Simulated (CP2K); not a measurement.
Band structure of a (001) slab of AlCo (cut from a parent of space group no. 221; 6 atoms in the cell).

```xyz
6
Lattice="2.7749 0.0000 0.0000 0.0000 2.7749 0.0000 0.0000 0.0000 23.0485" Properties=species:S:1:pos:R:3 pbc="T T T"
Al     0.0000     0.0000     9.4097
Al     0.0000     0.0000    12.2291
Al     0.0000     0.0000    15.0485
Co     1.3874     1.3874     8.0000
Co     1.3874     1.3874    10.8194
Co     1.3874     1.3874    13.6388
```

Level of theory: CP2K with PBE, GPW, DZVP-MOLOPT-SR-GTH basis, GTH-PBE potentials (GTH_POTENTIALS).

Settings: CUTOFF = 600 Ry; REL_CUTOFF = 60 Ry; SMEAR/METHOD = GAUSSIAN; SIGMA = 0.136 eV; KPOINTS/SCHEME = MONKHORST-PACK 12 12 1; GAMMA_CENTERED = T; XC_FUNCTIONAL = PBE; Al/BASIS_SET = DZVP-MOLOPT-SR-GTH-q3; Al/POTENTIAL = GTH-PBE-q3; Co/BASIS_SET = DZVP-MOLOPT-SR-GTH-q17; Co/POTENTIAL = GTH-PBE-q17; METHOD = GPW; EPS_DEFAULT = 1e-10; EXTRAPOLATION = USE_GUESS.

The starting cell comes from a database of computed structures (which also holds hypothetical and non-ambient phases and stackings), without a prior relaxation at this level. The slab is cut from that crystal, and its faces are unrelaxed. Its lattice was rescaled in the plane by a random factor within 2.5 % of one. Spin polarisation is off. The two faces of this cut differ, and no dipole correction was used. Values carry the incompleteness of an atom-centred basis.

Levels in eV from the Fermi level, bands 27 to 32:
```tsv
point	27	28	29	30	31	32
M	-0.19	-0.02	0.54	0.54	0.63	2.72
Γ	-0.65	-0.55	-0.34	-0.31	-0.31	0.12
X	-0.96	-0.61	-0.52	-0.17	-0.03	0.07
```

Bands cross the Fermi level along this path, so the cell is metallic at this level.

Higher empty bands are left out: an atom-centred basis made for the valence describes them poorly.
